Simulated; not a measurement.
## Step by step: formation energy of the neutral O_Si + V_Si in Si (diamond, Fd-3m)

This concerns the formation energy of the neutral O_Si + V_Si in Si (diamond, Fd-3m). Reaction: 62 Si (diamond) + 1/2 O2 (gas) → cell A.

A: a supercell of 64 sites of Si (diamond, Fd-3m) with one empty Si site; O on a neighbouring Si site, off its centre (2 Si at 1.72 Å); the closest two of these centres are 2.9 Å apart; spin state with PBE: run without spin.

Setting: static, neutral cells (PAW) whose structures rest at the PBE level. The program runs with its default PAW set. Other levels take these structures. The lattices are those relaxed with PBE, so at other levels the solids can be strained, which adds to the spread. Larger cells are relaxed from a start prepared with the learned potential CHGNet till forces fall under 0.03 eV/Å, which some starts already meet. A D3(BJ) dispersion term was computed beside PBE and is taken off here; LDA was run without one. Mesh and cell size may move defect energies by 0.1 eV or more. Cell A has symmetry Cm and got no random move, so less symmetric positions, which may lie lower, weren't tried.

Total energies of the cells in eV, at zero smearing width. They compare only within one column; the weights balance every element.

```csv
cell,atoms,weight,PBE,LDA
A: Si:O_Si + V_Si,63,+1,-39983.77196,-38286.72219
Si (diamond),64,−31/32,-40691.69042,-38952.79688
O2 (gas),2,−1/2,-1129.93688,-1104.69203
```

PBE: (-39983.77196) − 31/32 × (-40691.69042) − 1/2 × (-1129.93688) = 1.272 eV.

LDA: (-38286.72219) − 31/32 × (-38952.79688) − 1/2 × (-1104.69203) = 1.146 eV.
